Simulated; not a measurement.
Structures of equal composition on the (100) surface of rock-salt TiC: a layer of W, one atom over each C; a layer of W, one atom over each Ti. The slabs share one bottom face, and each structure is named by its start. These are constructed structures in small cells; real faces may alloy, dewet or reconstruct in larger ones, and not all known structures of the face are among them. Slabs of about 13 Å with all that they carry, Fermi-Dirac smearing of 0.1 eV. Bottom of the slabs: a bare face, its two planes held. Relaxed from the named starts with such symmetry as they have, on meshes of like density; energies extrapolated to zero smearing; no spin-orbit coupling, no U. Spin-polarised runs, if any, are marked in brackets, and their order is one that fits the cell; the others ran without spin.

Host crystal: rock-salt TiC, a metal or without a clear band gap (PBE).

The numbers are results of PBE (plane waves to 420 eV, PAW), not measurements.

**Question.** Rank these by energy per 1x1 cell (lowest first), as PBE gives it.

**Answer.** a layer of W, one atom over each C (0.000 eV), a layer of W, one atom over each Ti (1.439 eV (4 C–W bonds formed; 5 C–Ti bonds broke))
